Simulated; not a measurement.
Consider the following.

```
Li2S
1.0
    3.95382     0.00000     0.00000
    0.00000     3.95382     0.00000
    1.97691    -1.97691     2.87953
Li S
2 1
Direct
  0.75000   0.75000   0.50000
  0.25000   0.25000   0.50000
  0.00000   0.00000   0.00000
```

No spin polarisation.

The values are results of PBE (plane waves to 420 eV, PAW, without spin-orbit coupling), not measurements. k-mesh 10×10×10 (Γ-centred); smearing 0.05 eV (Fermi–Dirac).

Task: Predict the electron mass, gap character, valence-band top at Γ and space group.

Result: Electron mass: 0.61 mₑ along k, 0.34 mₑ across (at X)
Gap character: indirect, Γ → X
Valence-band top at Γ (three highest levels, from the VBM): 0.00, 0.00, -0.10 eV
Space group: I4/mmm (No. 139)

The cells carry an imposed strain or load. Masses are band curvatures over ±0.01 Å⁻¹ around the edge. Along k means along the line from Γ to the band edge. Stability against distortions was not tested. The cell was made from Li₂S in the anti-fluorite structure (space group Fm-3m, No. 225) by this change: biaxial strain −2.00 %, plane normal [001], relaxed out of plane.

The program is a code for electronic structure.
